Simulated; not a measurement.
Step 4 of the relaxation of Ta vacancy + Al on the Ta site in epsilon TaN, charge 0: positions (Å) and forces (eV/Å). These are PBE, PAW (plane waves to 420 eV) values and carry that method's errors. 4×4×4 Γ-centred k-points, no spin polarisation. The relaxation began from host sites. No random moves were made, so the site's symmetry is held.

```
71
Lattice="10.4545 0.0000 0.0000 -5.2273 9.0539 0.0000 0.0000 0.0000 8.7642" Properties=species:S:1:pos:R:3:forces:R:3 pbc="T T T"
Ta    -0.0327     3.0273     1.4288   -0.0485    0.0303   -0.0572
Ta     2.6380     1.4853     1.4288    0.0505   -0.0268   -0.0572
N     -1.0441     1.8084     0.0194   -0.0010    0.0018   -0.0708
N      2.0881     0.0000     0.0194    0.0020    0.0000   -0.0708
N      1.5710     2.7210     0.0074    0.0532    0.0921   -0.0537
Al     0.0000     0.0000     3.2628    0.0000    0.0000   -0.1459
Ta     0.0023     2.9981     4.3738   -0.0283   -0.0103   -0.0384
Ta     2.5953     1.5010     4.3738    0.0053   -0.0297   -0.0384
N     -0.9616     1.6656     2.8474    0.0801   -0.1387    0.2259
N      1.9233     0.0000     2.8474   -0.1601    0.0000    0.2259
N      1.5755     2.7289     2.8839   -0.0183   -0.0317    0.2498
Ta     0.0000     0.0000     5.9014    0.0000    0.0000    0.1817
Ta    -0.0137     3.0126     7.3223    0.0227   -0.0138    0.0671
Ta     2.6158     1.4944     7.3223   -0.0233    0.0128    0.0671
N     -1.0200     1.7666     5.8792    0.0679   -0.1176   -0.2139
N      2.0399     0.0000     5.8792   -0.1357    0.0000   -0.2139
N      1.5874     2.7495     5.8322    0.0101    0.0175    0.0598
Ta    -2.6228     4.5428     0.0063   -0.0090    0.0156    0.0011
Ta    -2.5892     7.5686     1.4288    0.0505    0.0268   -0.0572
Ta     0.0000     6.0359     1.4618    0.0000    0.0000    0.0142
N     -3.6563     6.3329     0.0074    0.0532   -0.0921   -0.0537
N     -0.5722     4.5471     0.0036    0.0251    0.0037   -0.0572
N     -1.0033     7.2759     0.0036   -0.0093   -0.0236   -0.0572
Ta    -2.6228     4.5428     2.9049   -0.0012    0.0021   -0.0224
Ta    -2.6320     7.5529     4.3738    0.0053    0.0297   -0.0384
Ta     0.0000     6.0359     4.3787    0.0000    0.0000   -0.0627
N     -3.6517     6.3250     2.8839   -0.0183    0.0317    0.2498
N     -0.5694     4.5150     2.9117   -0.0183    0.0544    0.0901
N     -1.0324     7.2895     2.9117    0.0563   -0.0113    0.0901
Ta    -2.6199     4.5379     5.8395   -0.0144    0.0250   -0.0067
Ta    -2.6115     7.5595     7.3223   -0.0233   -0.0128    0.0671
Ta     0.0000     6.0359     7.2995    0.0000    0.0000    0.0664
N     -3.6399     6.3044     5.8322    0.0101   -0.0175    0.0598
N     -0.5708     4.5271     5.8420    0.0074   -0.0220   -0.1008
N     -1.0213     7.2846     5.8420   -0.0228    0.0046   -0.1008
Ta     5.2456     0.0000     0.0063    0.0180    0.0000    0.0011
Ta     5.2273     3.0180     1.4618    0.0000    0.0000    0.0142
Ta     7.8492     1.5419     1.4288   -0.0020    0.0572   -0.0572
N      4.2240     1.7780     0.0036   -0.0093    0.0236   -0.0572
N      7.3125     0.0000     0.0074   -0.1064    0.0000   -0.0537
N      6.8027     2.7691     0.0036   -0.0158   -0.0198   -0.0572
Ta     5.2456     0.0000     2.9049    0.0024    0.0000   -0.0224
Ta     5.2273     3.0180     4.3787    0.0000    0.0000   -0.0627
Ta     7.8570     1.4970     4.3738    0.0231    0.0194   -0.0384
N      4.1949     1.7644     2.9117    0.0563    0.0113    0.0901
N      7.3035     0.0000     2.8839    0.0366    0.0000    0.2498
N      6.8291     2.7507     2.9117   -0.0379    0.0431    0.0901
Ta     5.2399     0.0000     5.8395    0.0288    0.0000   -0.0067
Ta     5.2273     3.0180     7.2995    0.0000    0.0000    0.0664
Ta     7.8525     1.5182     7.3223    0.0006   -0.0266    0.0671
N      4.2060     1.7693     5.8420   -0.0228   -0.0046   -0.1008
N      7.2797     0.0000     5.8322   -0.0202    0.0000    0.0598
N      6.8193     2.7579     5.8420    0.0154   -0.0174   -0.1008
Ta     2.6045     4.5111     0.0063   -0.0090   -0.0156    0.0011
Ta     2.6219     7.5120     1.4288   -0.0020   -0.0572   -0.0572
Ta     5.1946     6.0266     1.4288   -0.0485   -0.0303   -0.0572
N      1.5754     6.2848     0.0036   -0.0158    0.0198   -0.0572
N      4.6551     4.5068     0.0036    0.0251   -0.0037   -0.0572
N      4.1832     7.2455     0.0194   -0.0010   -0.0018   -0.0708
Ta     2.6045     4.5111     2.9049   -0.0012   -0.0021   -0.0224
Ta     2.6297     7.5569     4.3738    0.0231   -0.0194   -0.0384
Ta     5.2296     6.0558     4.3738   -0.0283    0.0103   -0.0384
N      1.6018     6.3032     2.9117   -0.0379   -0.0431    0.0901
N      4.6579     4.5389     2.9117   -0.0183   -0.0544    0.0901
N      4.2656     7.3883     2.8474    0.0801    0.1387    0.2259
Ta     2.6073     4.5160     5.8395   -0.0144   -0.0250   -0.0067
Ta     2.6252     7.5358     7.3223    0.0006    0.0266    0.0671
Ta     5.2136     6.0414     7.3223    0.0227    0.0138    0.0671
N      1.5920     6.2960     5.8420    0.0154    0.0174   -0.1008
N      4.6565     4.5268     5.8420    0.0074    0.0220   -0.1008
N      4.2073     7.2873     5.8792    0.0679    0.1176   -0.2139
```

The cell's energy here lies 0.026 eV above the relaxed end, reached after 7 steps.
